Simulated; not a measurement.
Pressure series in Ce

Start from Ce in the fcc (Cu type) structure (space group Fm-3m, No. 225; a = 4.7316 Å).

Cell and atoms are relaxed at each pressure.

Calculations: PBE, scalar-relativistic without spin-orbit coupling, earlier PAW set.

Notes on the quantities. enthalpy: H = E + PV relative to the base's energy.

```json
[
 {"case": "base", "shortest interatomic distance": "6.323 bohr", "density": "8.79 g/cm³", "enthalpy": "–"},
 {"case": "pressure −2 GPa", "shortest interatomic distance": "6.447 bohr", "density": "8.29 g/cm³", "enthalpy": "-0.34 eV/atom"},
 {"case": "pressure −1 GPa", "shortest interatomic distance": "6.380 bohr", "density": "8.55 g/cm³", "enthalpy": "-0.17 eV/atom"},
 {"case": "pressure 0.3 GPa", "shortest interatomic distance": "6.306 bohr", "density": "8.85 g/cm³", "enthalpy": "+0.05 eV/atom"},
 {"case": "pressure 0.7 GPa", "shortest interatomic distance": "___", "density": "8.94 g/cm³", "enthalpy": "+0.11 eV/atom"},
 {"case": "pressure 1.5 GPa", "shortest interatomic distance": "6.247 bohr", "density": "9.11 g/cm³", "enthalpy": "+0.24 eV/atom"},
 {"case": "pressure 3 GPa", "shortest interatomic distance": "6.184 bohr", "density": "9.39 g/cm³", "enthalpy": "+0.48 eV/atom"},
 {"case": "pressure 5 GPa", "shortest interatomic distance": "6.110 bohr", "density": "9.74 g/cm³", "enthalpy": "+0.78 eV/atom"},
 {"case": "pressure 7.5 GPa", "shortest interatomic distance": "___", "density": "10.12 g/cm³", "enthalpy": "+1.15 eV/atom"},
 {"case": "pressure 10 GPa", "shortest interatomic distance": "5.963 bohr", "density": "10.47 g/cm³", "enthalpy": "+1.50 eV/atom"}
]
```

### Question
Complete the table.

### Answer

- pressure 0.7 GPa, shortest interatomic distance: 6.286 bohr
- pressure 7.5 GPa, shortest interatomic distance: 6.031 bohr

Open 4f shells without U are poorly described, and the f state was not checked. Load acts through the strain it causes; cell and atoms are relaxed under it. No phonon test of stability was made. No other phases were tried under pressure. Seeded moments were not kept for the base. All final runs are without spin polarisation.
